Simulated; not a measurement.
Cell of Au-slab on CeO2(111)-slab (a run towards one local minimum of the spacing) (the planes next to the gap being O below and Au above; layers strained to one cell), atoms relaxed in a fixed cell:

```yaml
crystal:
  lattice:
    - [7.48783, 0.00000, 0.00000]
    - [-3.74391, 6.48465, 0.00000]
    - [0.00000, 0.00000, 35.24100]
  atoms:
    - { symbol: O, position: [0.00000, 0.00000, 0.24576] }
    - { symbol: O, position: [0.99987, 0.49994, 0.24582] }
    - { symbol: O, position: [0.50007, 0.00013, 0.24582] }
    - { symbol: O, position: [0.50006, 0.49993, 0.24582] }
    - { symbol: Ce, position: [0.16667, 0.33334, 0.26924] }
    - { symbol: Ce, position: [0.16667, 0.83333, 0.26924] }
    - { symbol: Ce, position: [0.66667, 0.33333, 0.26931] }
    - { symbol: Ce, position: [0.66666, 0.83333, 0.26924] }
    - { symbol: O, position: [0.33301, 0.16650, 0.29274] }
    - { symbol: O, position: [0.33333, 0.66667, 0.29268] }
    - { symbol: O, position: [0.83350, 0.16651, 0.29274] }
    - { symbol: O, position: [0.83349, 0.66699, 0.29274] }
    - { symbol: O, position: [0.16691, 0.33377, 0.33740] }
    - { symbol: O, position: [0.16686, 0.83309, 0.33740] }
    - { symbol: O, position: [0.66667, 0.33333, 0.33728] }
    - { symbol: O, position: [0.66623, 0.83314, 0.33740] }
    - { symbol: Ce, position: [0.33308, 0.16664, 0.36076] }
    - { symbol: Ce, position: [0.33333, 0.66667, 0.36078] }
    - { symbol: Ce, position: [0.83336, 0.16644, 0.36076] }
    - { symbol: Ce, position: [0.83356, 0.66692, 0.36076] }
    - { symbol: O, position: [0.00000, 0.00000, 0.38425] }
    - { symbol: O, position: [0.99898, 0.49925, 0.38441] }
    - { symbol: O, position: [0.50027, 0.00102, 0.38441] }
    - { symbol: O, position: [0.50075, 0.49973, 0.38441] }
    - { symbol: O, position: [0.33071, 0.16614, 0.42921] }
    - { symbol: O, position: [0.33333, 0.66667, 0.42866] }
    - { symbol: O, position: [0.83386, 0.16458, 0.42921] }
    - { symbol: O, position: [0.83542, 0.66929, 0.42921] }
    - { symbol: Ce, position: [0.00000, 0.00000, 0.45246] }
    - { symbol: Ce, position: [0.99979, 0.50007, 0.45191] }
    - { symbol: Ce, position: [0.50028, 0.00021, 0.45191] }
    - { symbol: Ce, position: [0.49993, 0.49972, 0.45191] }
    - { symbol: O, position: [0.16599, 0.33657, 0.47576] }
    - { symbol: O, position: [0.17057, 0.83401, 0.47576] }
    - { symbol: O, position: [0.66667, 0.33333, 0.47450] }
    - { symbol: O, position: [0.66343, 0.82943, 0.47576] }
    - { symbol: Au, position: [0.00000, 0.00000, 0.54952] }
    - { symbol: Au, position: [0.14272, 0.42722, 0.54587] }
    - { symbol: Au, position: [0.28450, 0.85728, 0.54587] }
    - { symbol: Au, position: [0.42909, 0.28544, 0.54808] }
    - { symbol: Au, position: [0.57278, 0.71550, 0.54587] }
    - { symbol: Au, position: [0.71456, 0.14365, 0.54808] }
    - { symbol: Au, position: [0.85635, 0.57091, 0.54808] }
    - { symbol: Au, position: [0.80802, 0.76115, 0.61772] }
    - { symbol: Au, position: [0.95313, 0.19198, 0.61772] }
    - { symbol: Au, position: [0.09569, 0.61850, 0.61644] }
    - { symbol: Au, position: [0.23885, 0.04687, 0.61772] }
    - { symbol: Au, position: [0.38150, 0.47719, 0.61644] }
    - { symbol: Au, position: [0.52281, 0.90431, 0.61644] }
    - { symbol: Au, position: [0.66667, 0.33333, 0.61829] }
    - { symbol: Au, position: [0.76190, 0.95238, 0.68595] }
    - { symbol: Au, position: [0.90476, 0.38095, 0.68638] }
    - { symbol: Au, position: [0.04762, 0.80952, 0.68595] }
    - { symbol: Au, position: [0.19048, 0.23810, 0.68595] }
    - { symbol: Au, position: [0.33333, 0.66667, 0.68558] }
    - { symbol: Au, position: [0.47619, 0.09524, 0.68638] }
    - { symbol: Au, position: [0.61905, 0.52381, 0.68638] }
    - { symbol: Au, position: [0.00000, 0.00000, 0.75657] }
    - { symbol: Au, position: [0.14286, 0.42857, 0.75681] }
    - { symbol: Au, position: [0.28571, 0.85714, 0.75681] }
    - { symbol: Au, position: [0.42857, 0.28571, 0.75695] }
    - { symbol: Au, position: [0.57143, 0.71429, 0.75681] }
    - { symbol: Au, position: [0.71429, 0.14286, 0.75695] }
    - { symbol: Au, position: [0.85714, 0.57143, 0.75695] }
```

These are PBE+D3(BJ) (plane waves to 420 eV, PAW) values and carry that method's errors. Scalar-relativistic, without spin–orbit coupling; the runs are not spin-polarised; cerium has no Hubbard term. Its k-point mesh 5×5×1, Fermi–Dirac width 0.05 eV. A dipole correction is on.

### Question
Give the plane-averaged electrostatic potential energy of an electron along the normal (the smooth PAW potential), about its mean over the cell, from 5 Å under the lowest atom to 5 Å over the highest.

### Answer
| z (Å) | V (eV) |
|---|---|
| 3.671 | 6.92 |
| 4.111 | 6.92 |
| 4.552 | 6.92 |
| 5.139 | 6.92 |
| 5.580 | 6.92 |
| 6.020 | 6.91 |
| 6.461 | 6.90 |
| 7.048 | 6.80 |
| 7.489 | 6.47 |
| 7.929 | 5.10 |
| 8.370 | -1.00 |
| 8.810 | -8.10 |
| 9.398 | -11.00 |
| 9.838 | -10.64 |
| 10.279 | -6.76 |
| 10.719 | 0.58 |
| 11.306 | 3.03 |
| 11.747 | -3.91 |
| 12.188 | -9.79 |
| 12.628 | -11.18 |
| 13.069 | -10.74 |
| 13.656 | -4.40 |
| 14.096 | 2.62 |
| 14.537 | 2.95 |
| 14.977 | -4.10 |
| 15.565 | -10.84 |
| 16.005 | -11.17 |
| 16.446 | -9.83 |
| 16.886 | -4.05 |
| 17.327 | 3.10 |
| 17.914 | 5.16 |
| 18.355 | 1.54 |
| 18.795 | -9.59 |
| 19.236 | -15.59 |
| 19.676 | -11.98 |
| 20.264 | 1.64 |
| 20.704 | 2.32 |
| 21.145 | -6.99 |
| 21.585 | -15.25 |
| 22.172 | -11.60 |
| 22.613 | -0.48 |
| 23.053 | 2.64 |
| 23.494 | -4.87 |
| 23.935 | -14.46 |
| 24.522 | -13.01 |
| 24.962 | -2.12 |
| 25.403 | 3.33 |
| 25.843 | -0.75 |
| 26.431 | -14.18 |
| 26.871 | -14.56 |
| 27.312 | -5.43 |
| 27.752 | 4.04 |
| 28.193 | 6.48 |
| 28.780 | 7.24 |
| 29.221 | 7.37 |
| 29.661 | 7.41 |
| 30.102 | 7.42 |
| 30.689 | 7.42 |
| 31.130 | 7.42 |
| 31.570 | 7.42 |
